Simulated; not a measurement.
The structure below was relaxed with DFT with r2SCAN, PAW potentials and a 500 eV plane-wave cutoff, spin-orbit coupling left out.

Space group Im-3m (No. 229); a = b = c = 3.0313 Å, α = β = γ = 90.00°

```tsv
atom	site	symmetry	x	y	z
Ru	2a	m-3m	0.0000	0.0000	0.0000
```

Write out a cell with all atoms.


```
Ru
1.0
    3.03134     0.00000     0.00000
    0.00000     3.03134     0.00000
    0.00000     0.00000     3.03134
Ru
2
Direct
  0.00000   0.00000   0.00000
  0.50000   0.50000   0.50000
```
This is the conventional cell.

Stability against distortions was not tested. All final runs are without spin polarisation. The cell was made from Mo by this change: Mo → Ru; the result is a hypothetical phase, not in the database extracts checked.
